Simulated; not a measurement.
# A short convergence ladder for ZnS (R3m, 2 atoms in the cell)

```
ZnS
1.0
    0.00000     2.71853     2.71853
    2.71853     0.00000     2.71853
    2.71853     2.71853     0.00000
Zn S
1 1
Cartesian
  0.02887   0.02887   0.02887
  1.35926   1.35926   1.35926
```

Base method: PBE (plane waves, PAW).

Base settings: basis.ecutwfc = 420 eV; kpoints.mp_grid.grid = 8 8 8; hamiltonian.xc = pbe; hamiltonian.pseudopotentials = {kind: paw} (the program's default PAW files); scf.occupations.method = fermi_dirac; scf.occupations.width = 0.02 eV.

**The width of Fermi-Dirac smearing**

The mesh stays at the base's, so the ladder's end is converged at best in this setting alone.

Only quantities that move along the ladder and can be compared are tabulated.

| scf.occupations.width | free energy less the last step's (meV/atom) | pressure (GPa) | largest difference of a force vector from the last step's (eV/Å) |
|---|---|---|---|
| 1 eV | -200.64 | 3.08 | 0.022 |
| 0.5 eV | -8.55 | 0.58 | 0.002 |
| 0.2 eV | -0.03 | 0.34 | 0.000 |
| 0.1 eV | 0.00 | 0.34 | 0.000 |

Widest scf.occupations.width that holds the pressure within 1 GPa of the last step, with all finer ones: 0.5 eV; the step before is off by 2.7 GPa.

Widest scf.occupations.width that holds the forces within 0.005 eV/Å of the last step, with all finer ones: 0.5 eV; the step before is off by 0.022 eV/Å.

Widest scf.occupations.width that holds the free energy within 0.5 meV/atom of the last step, with all finer ones: 0.2 eV; the step before is off by 8.5 meV/atom.

On the base run: the starting cell has typed, rounded lattice constants, without a prior relaxation at this level. Its lattice was rescaled by up to half a per cent. One atom was moved a little off its site on purpose. The program's pressure includes its estimate of the finite-basis (Pulay) stress.

Keys are those of the program.
